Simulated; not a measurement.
Some atoms of an NVE trajectory of composition Si7Ge, cell Si56Ge8, first heated far above this temperature, then brought to it, which is above the measured melting points of both silicon and germanium [in the run: it was liquid; mean temperature 1824 K (target 1820 K); density 2.86 g/cm³]; time step 2.0 fs, velocity Verlet. The numbers are results of PBE (plane waves, PAW), not measurements. On the run's last frame a denser k-mesh moved the forces by 0.091 eV/Å rms, the static pressure by 0.08 GPa and the free energy by 7 meV/atom, which is about how far such values are converged.

| atom | mass (u) | x y z (Å) | v (Å/fs) | F (eV/Å) |
|---|---|---|---|---|
| Si16 | 28.085 | 14.56229 -6.63674 9.76403 | 0.008008 -0.013099 0.006553 | 1.6539 -0.0933 0.2172 |
| Si20 | 28.085 | 0.53343 5.47443 1.87080 | -0.002095 0.013048 -0.002933 | 0.1890 1.7459 0.2383 |
| Si34 | 28.085 | 3.14748 5.51569 -8.50824 | -0.001256 -0.013986 0.007573 | -0.3641 0.4910 -0.6764 |
| Ge57 | 72.630 | 6.67175 2.69867 5.49324 | -0.004023 0.001778 0.001567 | 0.2863 -0.7039 0.1656 |

Q: Give their positions one step later.

A: x' = x + vΔt + FΔt²/(2m), with 1 eV/(Å·u) = 0.0096485 Å/fs².
```csv
atom,x' y' z' (Å)
Si16,14.57945 -6.66300 9.77728
Si20,0.52937 5.50172 1.86510
Si34,3.14472 5.48805 -8.49356
Ge57,6.66378 2.70203 5.49642
```
